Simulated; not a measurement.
# CsPbBr3, response to strain

The parent structure is CsPbBr3 in the cubic perovskite structure (space group Pm-3m, No. 221).

CsPbBr$_{3}$ is taken in the cubic space group Pm-3m (No. 221), the cubic perovskite structure, Pearson symbol cP5. Lattice parameters: a = b = c = 5.7702 Å, α = β = γ = 90.00°. Cs on 1a is coordinated by 12 Br at 4.080 Å (cuboctahedral). Pb on 1b is surrounded by 6 Br at 2.885 Å (octahedral). Br on 3c has 2 Pb at 2.885 Å and 4 Cs at 4.080 Å (octahedral). (Neighbours: up to the widest gap in distance over summed covalent radii, below 1.35, at either atom; cation-cation and far metal-metal contacts left out.)

Strains are applied to the cell and any free atomic positions relax.

The values are results of an electronic-structure code, LDA, PAW, cutoff 420 eV, spin-orbit coupling left out, not measurements.

Notes on the quantities. energy relative to the base: free energy F.

```tsv
isotropic strain (%)	energy relative to the base (meV/atom)
0	0.0
0.6	1.0
1.2	?
1.8	8.3
2.4	14.4
3	22.1
```

### Question
Fit ΔE = Aε² + Bε³ (ε in %) to the rows shown and predict the withheld row.

### Answer
Least squares on the printed values gives A = 2.71 and B = -0.085 meV/atom (largest residual 0.0 meV/atom); this predicts 3.8 meV/atom, and the run gives 3.8 meV/atom, in agreement.

Spin-orbit coupling, missing from the scalar runs, can matter with Pb. No phonon test of stability was made. Many cubic perovskites are stable only at high temperature; tilts and polar distortions were not tested. This is not the structure that CsPbBr3 has at room temperature and ambient pressure.
